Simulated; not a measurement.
A computed series for BaTiO3: alloy series

The reference is BaTiO3 (space group P4mm, No. 99; a = 3.9855 Å, c = 4.2013 Å).

The other end (x = 1) is BaCaO3 (space group P4mm, No. 99; ferromagnetic; a hypothetical phase, not in the database extracts checked): 18.42 Å³/atom, gap zero; this end may not be an ambient phase.

Ca replaces a fraction x of Ti; each row is one arrangement (x, atoms in the cell, starting space group or random), fully relaxed.

All numbers come from PBE, PAW, 420 eV (no spin-orbit coupling).

Notes on the quantities. mixing energy: to 0.01 eV only: unlike meshes or grids; against an end that may be hypothetical; deviation of the volume from the linear: Vegard-type) interpolation.

```json
[
 {"change": "base", "mixing energy": "–", "density": "5.80 g/cm³", "deviation of the volume from the linear": "–"},
 {"change": "x(Ca) = 0.5, 10 atoms, Amm2", "mixing energy": "-0.04 eV/atom", "density": "5.00 g/cm³", "deviation of the volume from the linear": "-4.0 %"},
 {"change": "x(Ca) = 0.5, 10 atoms, P4mm (arrangement B)", "mixing energy": "-0.05 eV/atom", "density": "4.84 g/cm³", "deviation of the volume from the linear": "-0.8 %"},
 {"change": "x(Ca) = 0.5, 10 atoms, P4mm (arrangement A)", "mixing energy": "+0.02 eV/atom", "density": "5.02 g/cm³", "deviation of the volume from the linear": "-4.5 %"}
]
```

Other magnetic orders, which the real material may have, were not ruled out. These are small ordered cells, not random alloys; other orderings at the same x differ. Whether these cells are dynamically stable was not tested. No Hubbard U is applied, and correlation can decide whether such a compound is a metal. Spin-polarised in the final run: Ba2CaTiO6 and BaCaO3; the other runs are not.
